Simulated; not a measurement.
MoTe2 (1×1) on TiSe2 (1×1), started at parallel, no shift (TiSe2 octahedral (1T); MoTe2 trigonal-prismatic (1H); facing atoms over hollows or bridges; layers strained to one cell)

All values below come from PBE+D3(BJ) (plane waves to 420 eV, PAW). Spin–orbit coupling is left out; the runs are not spin-polarised; with elements this heavy it can move edges by tenths of an eV. Its k-point mesh 15×15×1, Fermi–Dirac width 0.05 eV. A dipole correction is on.

```
Item                                                                                                                         Value
----------------------------------------------------------------------------------------------------------------  ----------------
gap between facing atomic planes                                                                                            3.00 Å
step of the vacuum level across the stack (top less bottom)                                                               -0.57 eV
in-plane strain of MoTe2 against the same sheet relaxed alone                                                               -0.6 %
interaction energy of the frozen layers                                                                               -36.6 meV/Å²
interaction energy without the D3 term at this geometry                                                                +3.8 meV/Å²
work functions of the lower and upper faces                                                                       5.33 and 4.76 eV
electron and hole barriers of MoTe2, by shifting the isolated sheet's edges rigidly with the potential inside it  1.15 and 0.05 eV
work function of the free TiSe2 face                                                                                       5.27 eV
electron barrier by the Schottky–Mott rule, from the layers frozen as in the stack                                         1.67 eV
```

```yaml
crystal:
  lattice:
    - [3.48297, 0.00000, 0.00000]
    - [-1.74149, 3.01634, 0.00000]
    - [0.00000, 0.00000, 27.82000]
  atoms:
    - { symbol: Se, position: [0.66667, 0.33333, 0.32432] }
    - { symbol: Ti, position: [0.00000, 0.00000, 0.38075] }
    - { symbol: Se, position: [0.33333, 0.66667, 0.43665] }
    - { symbol: Te, position: [0.66667, 0.33333, 0.54454] }
    - { symbol: Mo, position: [0.33333, 0.66667, 0.61008] }
    - { symbol: Te, position: [0.66667, 0.33333, 0.67563] }
```
